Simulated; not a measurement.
## BaMg2FeH8 (space group P-3m1, No. 164; non-magnetic; a cell from a computed database, its experimental status unchecked)

```cif
data_H8BaFeMg2
_chemical_formula_sum 'Ba1 Mg2 Fe1 H8'
_space_group_name_H-M_alt 'P-3m1'
_space_group_IT_number 164
_space_group_name_Hall '-P 3 2"'
_cell_length_a 4.53457
_cell_length_b 4.53457
_cell_length_c 6.91116
_cell_angle_alpha 90.000
_cell_angle_beta 90.000
_cell_angle_gamma 120.000
loop_
_atom_site_label
_atom_site_type_symbol
_atom_site_symmetry_multiplicity
_atom_site_Wyckoff_symbol
_atom_site_fract_x
_atom_site_fract_y
_atom_site_fract_z
_atom_site_occupancy
Ba1 Ba 1 b 0.00000 0.00000 0.50000 1
Mg1 Mg 2 d 0.33333 0.66667 0.11117 1
Fe1 Fe 1 a 0.00000 0.00000 0.00000 1
H1 H 6 i 0.31940 0.15970 0.13536 1
H2 H 2 d 0.33333 0.66667 0.38779 1
```

Method: r2SCAN (PAW, no spin-orbit coupling), earlier PAW set. Settings: 7×7×4 k-points, 0.05 eV Fermi–Dirac smearing.

- Volume per atom = 10.26 Å³
- Density = 3.37 g/cm³
- Band gap = 1.92 eV, indirect, L → M
- Total energy = -1203.009 eV/atom (σ→0; compares only within this code and set-up)

No phonon test of stability was made. Starting moments died away, wholly or in part, for the base; another magnetic solution may exist. All final runs are without spin polarisation.
